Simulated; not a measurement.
A self-consistent single point of MgSe (F-43m, 2 atoms in the cell) with the unnamed code.

Computed with PBEsol with spin-orbit coupling, PAW files made with PBE (plane waves; the unnamed code).

```
MgSe
1.0
    0.00000     2.96893     2.96893
    2.96893     0.00000     2.96893
    2.96893     2.96893     0.00000
Mg Se
1 1
Direct
  0.00000   0.00000   0.00000
  0.25000   0.25000   0.25000
```

Reference input (self-consistent single point, DFT, PBEsol, plane waves, PAW files made with PBE): basis.ecutwfc = 420 eV; kpoints.mp_grid.grid = 7 7 7; hamiltonian.xc = pbesol; hamiltonian.pseudopotentials = {kind: paw} (an earlier, softer set of the program's PAW files); scf.occupations.method = fixed. This run's input differs from it in these lines:

Unnamed-code input:
```diff
@@ -14,3 +14,6 @@
   xc: pbesol
-  pseudopotentials: { paw: { folder: ./paw }, kind: paw }
+  pseudopotentials: { paw: { folder: ./paw }, kind: paw_fr }
+magnetization:
+  noncollinear: true
+  spin_orbit: true
 scf:
```

The program printed (abridged):

```
SCF iter   1: F=—  HF=-7339.100309 eV  |F-HF|=—  |Δ(HF+E_count)|=         —  Δρ=4.27e-2  dr2=6.77e-1  dr2_m=0.00e0 (ungated)  ethr=3.10e-3  |M|=0.00e0 ∫|m|=0.00e0 μB  |m|>n=0.0e0 m-floor=0.0e0 τ_xc=0.0e0  β_m=0.30  ⟨swp⟩=7.8  Hψ=3989  notcnv=0  defer=80
all-band conjugate gradients solve this SCF's bands
preconditioner: auto → none
   [... lines left out ...]
SCF iter   6: F=—  HF=-7338.886963 eV  |F-HF|=—  |Δ(HF+E_count)|=   1.15e-5  Δρ=2.08e-5  dr2=1.06e-7  dr2_m=0.00e0 (ungated)  ethr=2.88e-8  |M|=0.00e0 ∫|m|=0.00e0 μB  |m|>n=0.0e0 m-floor=0.0e0 τ_xc=0.0e0  β_m=0.79  ⟨swp⟩=2.5  Hψ=993  notcnv=0  defer=77
SCF iter   7: F=-7338.886963 eV  HF=-7338.886963 eV  |F-HF|=2.16e-9  |Δ(HF+E_count)|=   4.20e-8  Δρ=2.52e-6  dr2=1.40e-9  dr2_m=0.00e0 (ungated)  ethr=3.85e-10  |M|=0.00e0 ∫|m|=0.00e0 μB  |m|>n=0.0e0 m-floor=0.0e0 τ_xc=0.0e0  ⟨swp⟩=12.6  Hψ=4265  notcnv=0
SCF 1 converged in 7 iterations: F = -7338.886963 eV  dr2 = 1.40e-9
Magnetization: |M| = 0.0000 μB,  M = (+0.0000, +0.0000, +0.0000) μB
Absolute magnetization: 0.0000 μB (∫|m|)
  site 0: m = (+0.0000, +0.0000, +0.0000) μB, |m| = 0.0000 μB  (R = 1.06 Å)
  site 1: m = (+0.0000, +0.0000, +0.0000) μB, |m| = 0.0000 μB  (R = 1.06 Å)
Free energy (F): -7338.886963 eV
Internal energy: -7338.886963 eV  (E = F + TS)
E sigma→0 (E₀):  -7338.886963 eV
Fermi energy:    4.028606 eV
--- Forces (eV/Å), atoms counted from 1 ---
  atom   1  Mg     0.00000000    -0.00000000    -0.00000000
  atom   2  Se    -0.00000000     0.00000000     0.00000000
--- Stress (GPa, compression-positive) ---
       -0.017494       0.000000      -0.000000
        0.000000      -0.017494       0.000000
       -0.000000       0.000000      -0.017494
  P = ⅓ Tr σ = -0.0175 GPa (-0.175 kbar)
  The stress holds the Pulay correction. Without it, at fixed plane waves, as pw.x and ABINIT print it: P = -0.0276 GPa
```

The run converged in 7 iterations. Against the reference run the pressure stays at -0.02 GPa and the gap on the mesh goes from 2.518 to 2.391 eV.

The starting cell comes from a database of computed structures (which also holds hypothetical and non-ambient phases and stackings), without a prior relaxation at this level. The unnamed code's pressure includes its estimate of the finite-basis (Pulay) stress.
